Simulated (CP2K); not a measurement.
A self-consistent single point of BAs (P1, 2 atoms in the cell) with CP2K.

Method of the run: CP2K with PBE, GPW, DZVP-MOLOPT-SR-GTH basis, GTH-PBE potentials (GTH_POTENTIALS).

The change in words: lattice scaled by 0.98. Reference geometry:
```
BAs
1.0
    3.40772     0.00000     0.00000
    1.70386     2.95118     0.00000
    1.70386     0.98372     2.78240
B As
1 1
Cartesian
  1.71820   0.97869   0.68675
 -0.01434   0.00503   0.00885
```

Reference input (self-consistent single point, DFT PBE, GPW, DZVP-MOLOPT-SR-GTH basis, GTH-PBE potentials (GTH_POTENTIALS)): CUTOFF = 400 Ry; REL_CUTOFF = 40 Ry; KPOINTS/SCHEME = MONKHORST-PACK 9 9 9; XC_FUNCTIONAL = PBE; B/BASIS_SET = DZVP-MOLOPT-SR-GTH-q3; B/POTENTIAL = GTH-PBE-q3; As/BASIS_SET = DZVP-MOLOPT-SR-GTH-q5; As/POTENTIAL = GTH-PBE-q5; METHOD = GPW; EPS_DEFAULT = 1e-10; NGRIDS = 4; SCF_GUESS = ATOMIC. This run's input differs from it in these lines:

```diff
@@ -59,5 +59,5 @@
     &CELL
-      A 3.40772400 0.00000000 0.00000000
-      B 1.70386200 2.95117600 0.00000000
-      C 1.70386200 0.98372500 2.78239500
+      A 3.33957100 0.00000000 0.00000000
+      B 1.66978500 2.89215300 0.00000000
+      C 1.66978500 0.96405100 2.72674800
       PERIODIC XYZ
@@ -65,4 +65,4 @@
     &COORD
-      B        1.71820170     0.97869251     0.68674795
-      As      -0.01433970     0.00503274     0.00885080
+      B        1.68383817     0.95911892     0.67301321
+      As      -0.01405292     0.00493208     0.00867379
     &END COORD
```

The program printed (abridged):

```
 SCF WAVEFUNCTION OPTIMIZATION

  Step     Update method      Time    Convergence         Total energy    Change
     1 NoMix/Diag. 0.40E+00      -     1.10784686        -9.3486953605 -9.35E+00
     2 Broy./Diag. 0.40E+00      -     0.16264526        -8.9346742420  4.14E-01
     3 Broy./Diag. 0.40E+00      -     0.13433895        -9.0417357969 -1.07E-01
     4 Broy./Diag. 0.40E+00      -     0.01871786        -9.1109176078 -6.92E-02
     5 Broy./Diag. 0.40E+00      -     0.00334221        -9.1328701500 -2.20E-02
     6 Broy./Diag. 0.40E+00      -     0.00135661        -9.1406250165 -7.75E-03
     7 Broy./Diag. 0.40E+00      -     0.00005165        -9.1410354780 -4.10E-04
     8 Broy./Diag. 0.40E+00      -     0.00003476        -9.1412096328 -1.74E-04
     9 Broy./Diag. 0.40E+00      -     0.00000090        -9.1412350294 -2.54E-05
    10 Broy./Diag. 0.40E+00      -     0.00000054        -9.1412402076 -5.18E-06
    11 Broy./Diag. 0.40E+00      -     0.00000005        -9.1412407703 -5.63E-07
  *** SCF run converged in    11 steps ***

  Overlap energy of the core charge distribution:               0.00000011811380
  Self energy of the core charge distribution:                -19.62168858820840
  Core Hamiltonian energy:                                      5.16885258492997
  Hartree energy:                                               8.03242824165832
  Exchange-correlation energy:                                 -2.72083312681176

  Total energy:                                                -9.14124077031807

 ENERGY| Total FORCE_EVAL ( QS ) energy [hartree]             -9.141240757820597

 FORCES| Atomic forces [hartree/bohr]
 FORCES|   Atom     x               y               z               |f|
 FORCES|      1 -1.04884385E-02  3.88945766E-03  6.24005494E-03   1.28091182E-02
   [... lines left out ...]

 STRESS| Analytical stress tensor [bar]
 STRESS|                        x                   y                   z
 STRESS|      x        1.01328131200E+05  -1.35370547331E+04  -9.25510009488E+03
 STRESS|      y       -1.35370547331E+04   9.14280327953E+04   3.58035399406E+03
 STRESS|      z       -9.25510009488E+03   3.58035399406E+03   7.95155844434E+04
 STRESS| 1/3 Trace                                             9.07572494794E+04
```

The run converged in 11 iterations. Against the reference run the free energy rises by 22.8 meV/atom, the pressure goes from 0.25 to 9.08 GPa, the largest force goes from 0.597 to 0.659 eV/Å and the gap on the mesh goes from 1.115 to 1.044 eV.

The starting cell comes from a database of computed structures (which also holds hypothetical and non-ambient phases and stackings), without a prior relaxation at this level. Its atoms were displaced at random from the sites of space group no. 216. For this run, on top of that: lattice scaled by 0.98. Values carry the incompleteness of an atom-centred basis. With a pressure of about 9 GPa the cell is away from its equilibrium volume at this level.
